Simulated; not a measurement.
Functionals compared on the (10-12) surface of hexagonal (lonsdaleite) Si in its 1x1 cell, outermost plane spacing 0.19 Å in the ideal cut (one of several cuts of this face), in the program (plane waves, PAW). The structure was relaxed with PBE; the other rows are single points on it, each with its references at the same level. Cutoff 420 eV (500 eV for r2SCAN).

Set-up: 22 atoms, 11.7 Å thick at the start; mesh 7x3x1; 0.025 eV smearing; dipole correction on; all atoms relaxed; held to the start's symmetry, so lower structures may exist; no spin (no spin-polarised run to compare, though such a face may carry moments), no spin-orbit, no U. The slab shows no gap over 0.04 eV on its mesh. These notes are the PBE run's.

```tsv
functional	surface energy (J/m²)	work function of the top face (eV)	rough cost of the single point
PBE	1.74	5.21	–
LDA	1.93	5.36	about 30 core-seconds (a rough figure)
PBEsol	1.85	5.23	roughly 40 core-seconds
RPBE	1.65	5.15	about 29 core-seconds (a rough figure)
r2SCAN	[?]	[?]	about 60 core-seconds (a rough figure)
```

### Question
What belongs in the gaps?

### Answer

- r2SCAN, surface energy (J/m²): 1.99
- r2SCAN, work function of the top face (eV): 5.38

The program is a quantum-chemistry and plane-wave code.
